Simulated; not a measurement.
Start from Cu₃N (space group Pm-3m, No. 221; a = 3.7872 Å). Axes: x, y, z lie along the cube axes.

All numbers come from DFT with r2SCAN, PAW potentials and a 500 eV plane-wave cutoff, no spin-orbit coupling.

For the base:

| Property | Value |
|---|---|
| Shortest interatomic distance | 1.894 Å |

Now apply this change: compressive biaxial strain of 1.22 % in the plane normal to [110], as in epitaxy on a mismatched substrate; the out-of-plane cell vector and the atoms relax.

### Question
What does the calculation give for the shortest interatomic distance, ratio −ε⊥/ε∥ and in-plane stress after the change?

### Answer
The shortest interatomic distance decreases by 0.023 Å (1.894 Å → 1.871 Å); the ratio −ε⊥/ε∥ comes out as 1.14; the mean in-plane stress (compression positive) amounts to +2.2 GPa.

No phonon test of stability was made. The final runs are not spin-polarised.
